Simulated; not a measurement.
Relaxation of the outer planes of the (110) surface of zinc-blende GaAs in its 1x1 cell (cut with top plane As + Ga, bottom plane As + Ga), outermost plane spacing 2.03 Å in the ideal cut.

Computed with PBE (plane waves to 420 eV, PAW).

Set-up: 12 atoms, As6Ga6, 10.2 Å thick at the start (thin: gaps and levels are the slab's own); mesh 6x5x1; 0.025 eV smearing; dipole correction on; all atoms relaxed; held to the start's symmetry, so lower structures may exist; no spin, no spin-orbit, no U.

| plane | atoms | bulk spacing to the next (Å) | relaxed spacing (Å) | change (%) | rumpling (Å) |
|---|---|---|---|---|---|
| 1 | As + Ga | 2.031 | 1.887 | -7.1 | 0.71 (As outermost) |
| 2 | As + Ga | 2.031 | 2.067 | 1.8 | 0.13 (Ga outermost) |
